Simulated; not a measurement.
Input of the mobility step, PBE, finite-displacement electron-phonon coupling, linearised Boltzmann equation, Si (Fd-3m). Condition of this run: hydrostatic pressure -3 GPa (the target of the relaxation).

Input:
```
crystal:
  lattice:
    - [0.0, 2.768681037, 2.768681037]
    - [2.768681037, 0.0, 2.768681037]
    - [2.768681037, 2.768681037, 0.0]
  atoms:
    - { symbol: Si, position: [0.0, 0.0, 0.0] }
    - { symbol: Si, position: [0.25, 0.25, 0.25] }
kpoints:
  mp_grid: { grid: [8, 8, 8] }
hamiltonian:
  xc: pbe
  pseudopotentials: { kind: paw }
scf:
  occupations: { method: fixed }
phonons:
  supercell: [4, 4, 4]
  carrier_mobility: { temperatures: [150, 200, 250, 300, 350, 400, 500, 600] }
```

An excerpt of its output:

```
--- Carrier mobility (electrons): potentials and phonons of a 4×4×4 supercell ---
  scattering by the run's harmonic phonons alone; scattering by impurities, by other carriers and their screening is left out, and so is spin–orbit coupling
  band edge at 6.3036 eV
  valley at (0.0000 0.4167 0.4167), 6 points alike, 0.00 meV above the edge
  a displaced site's charge and quadrupole, each over the dielectric constant: up to 0.000 e and 0.571 e·Å; the charges' sum missed by 0.095 e
  the run chose the mesh 96×96×96 (1.5 steps from a valley's bottom to the thermal energy of 150 K, as the couplings on a denser one leave too little of the memory); type phonons.carrier_mobility.mesh for another
  mobility, cm²/(V·s), of a tensor a third of its trace; what the velocities' spread within the cells of the mesh adds; mean energy transported, in kT; Lorenz number, in (k/e)²:
           mesh  steps/k_T     T (K)         cm⁻³     solution         MRTA        SERTA  in cells    energy    Lorenz
       96×96×96       1.48    150.00          few     6.0447e3     6.0162e3     5.7400e3    7.53 %     1.795     1.297
       96×96×96       1.71    200.00          few     3.1400e3     3.1291e3     3.0047e3    5.78 %     1.716     1.193
       96×96×96       1.91    250.00          few     1.8621e3     1.8572e3     1.7928e3    4.78 %     1.666     1.200
       96×96×96       2.09    300.00          few     1.2166e3     1.2141e3     1.1767e3    4.11 %     1.638     1.240
       96×96×96       2.26    350.00          few     8.5219e2     8.5078e2     8.2711e2    3.63 %     1.621     1.285
       96×96×96       2.41    400.00          few     6.2802e2     6.2715e2     6.1113e2    3.26 %     1.611     1.328
       96×96×96       2.70    500.00          few     3.7909e2     3.7870e2     3.7030e2    2.74 %     1.603     1.407
       96×96×96       2.95    600.00          few     2.5194e2     2.5172e2     2.4675e2    2.38 %     1.604     1.480
       48×48×48       0.74    150.00          few     6.3623e3     6.3339e3     6.2223e3   29.55 %     1.739     1.298
       48×48×48       0.85    200.00          few     3.2187e3     3.2078e3     3.1518e3   23.00 %     1.688     1.196
       48×48×48       0.95    250.00          few     1.8877e3     1.8829e3     1.8518e3   19.14 %     1.650     1.205
       48×48×48       1.04    300.00          few     1.2272e3     1.2247e3     1.2057e3   16.53 %     1.628     1.246
       48×48×48       1.13    350.00          few     8.5759e2     8.5621e2     8.4361e2   14.62 %     1.615     1.291
       48×48×48       1.21    400.00          few     6.3118e2     6.3033e2     6.2149e2   13.15 %     1.608     1.334
       48×48×48       1.35    500.00          few     3.8061e2     3.8022e2     3.7531e2   11.06 %     1.602     1.411
       48×48×48       1.48    600.00          few     2.5290e2     2.5269e2     2.4966e2    9.63 %     1.604     1.483
  SERTA leaves out what is scattered into a state
  not converged in the mesh: from the mesh of half the divisions the mobility moves by up to 5.25 %; 7.5 % of it stand in the velocities' spread within the cells; MRTA moves by up to 5.28 %
  the changes of the potential over all sites missed a rigid shift's by 0.01 % (the site terms' by 0.12 %)
  the long waves of the potentials, up to 0.491 1/Å, are read off 3 elongated supercells
  the phonons are corrected at the wavevectors of the elongated supercells: the repeat alone misses a frequency there by up to 8.07 %, and what leaves one of them out by up to 4.93 %
```

Scattering by harmonic phonons alone: no impurities, screening or carrier-carrier scattering, bands fixed at 0 K. From a coarser fine mesh the values given move by up to 5 %. The mesh was bound by memory.
